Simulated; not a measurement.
Surface energy of the (10-10) surface of hexagonal La2O3 in its 1x1 cell (cut with top plane La + O, bottom plane La + O), outermost plane spacing 1.14 Å in the ideal cut, worked from total energies, which count from the potentials' own zero.

Calculation: r2SCAN, at the PBE geometry (plane waves to 500 eV, PAW).

Set-up: 20 atoms, La8O12, 12.5 Å thick at the start; mesh 7x4x1; 0.025 eV smearing; dipole correction on; single point; on the structure that PBE left under its start's symmetry; no spin, no spin-orbit, no U.

```csv
quantity,value
"slab, La8O12",-56978.1480 eV
"bulk cell, La2O3, on the slab's in-plane mesh",-14245.7116 eV
area of one face,24.383 Å²
```

Q: What surface energy follows, as the mean over the slab's two faces?

A: the slab holds N = 4 bulk cells, so E(slab) − N·E(bulk) = 4.699 eV. Divided by 2A = 48.77 Å² this is 96.4 meV/Å², and with 1 eV/Å² = 16.02 J/m², γ = 1.54 J/m².
